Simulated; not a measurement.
Consider BaTiO3 (space group R3m, No. 160).

```xyz
5
Lattice="2.8173 1.6266 2.3083 -2.8173 1.6266 2.3083 0.0000 -3.2531 2.3083" Properties=species:S:1:pos:R:3 pbc="T T T"
Ba     0.0000     0.0000     0.0028
Ti     0.0000     0.0000     3.5419
O     -1.3909     0.8031     4.5226
O      0.0000    -1.6061     4.5226
O      1.3909     0.8031     4.5226
```

Calculations: Kohn–Sham DFT with the PBEsol functional, run with PAW and 420 eV plane waves, without spin-orbit coupling.

For the base:

```
Item                                   Result
----------------------------  ---------------
Gap between the host's bands          2.32 eV
Gap character                 indirect, T → Γ
```

Now apply this change: 0.635 holes added to each cell, a density of 1.0×10^22 cm⁻³, with a uniform compensating background at fixed cell and a 300 K Fermi–Dirac width.

Problem. Estimate the effect on the largest internal atomic displacement.

Solution. The largest internal atomic displacement amounts to 0.052 Å.

Problem. What happens to the Fermi level from band edge?

Solution. The Fermi level relative to the doped band's edge (positive inside the band; to 0.05 eV) is +0.25 eV.

Problem. Estimate the effect on the gap between the host's bands.

Solution. The gap between the host's bands drops by 0.09 eV, from 2.32 eV to 2.23 eV.

Problem. What does the calculation give for the gap character after the change?

Solution. The gap character changes from indirect, T → Γ to indirect, H₂ → Γ.

Carriers are added with a uniform compensating background; total energy and stress of such cells depend on the potential's zero and are not compared; many-body gap narrowing is missing at this level. No phonon test of stability was made. All final runs are without spin polarisation. This is not the structure that BaTiO3 has at room temperature and ambient pressure.
